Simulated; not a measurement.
The reference is ZnS in the zinc blende structure (space group F-43m, No. 216; a = 5.357 Å). Axes: x, y, z lie along the cube axes.

Structures relaxed with Kohn–Sham DFT with the PBEsol functional, run with PAW and 420 eV plane waves, no spin-orbit coupling.

Base:

Simulated powder pattern, Cu Kα1, λ = 1.54056 Å (kinematic, ideal powder, no thermal factors, no anomalous dispersion; the 14 strongest lines at most, above 2 %, up to 2θ = 90°):

```
2θ (°)  I/Imax (%)    hkl
------  ----------  -----
28.84          100  (111)
33.43           12  (200)
48.00           60  (220)
56.97           41  (311)
59.75          3.1  (222)
70.23          9.0  (400)
77.63           15  (331)
80.05          3.5  (420)
89.57           19  (422)
```

One thing is altered: biaxial strain −1.25 %, plane normal [111], relaxed out of plane (Cartesian); in-plane vectors clamped, the third vector and the atoms free.

**Question.** Predict the new powder pattern.

**Answer.** 
Simulated powder pattern, Cu Kα1, λ = 1.54056 Å (kinematic, ideal powder, no thermal factors, no anomalous dispersion; the 14 strongest lines at most, above 2 %, up to 2θ = 90°):

```tsv
2θ (°)	I/Imax (%)	hkl
28.61	33	(111)
29.15	100	(1 -1 1)
33.63	16	(200)
47.94	41	(202)
48.65	39	(2 -2 0)
56.78	15	(311)
57.41	26	(3 -1 1)
57.72	13	(1 -3 1)
60.44	3.0	(2 -2 2)
70.69	12	(400)
77.15	4.8	(313)
77.96	5.5	(3 -1 3)
78.77	10	(3 -3 1)
88.92	6.5	(422)
```

The indices refer to the base's conventional cell; one index is shown for lines that coincide. The space group is now R3m (No. 160).

Whether these cells are dynamically stable was not tested.
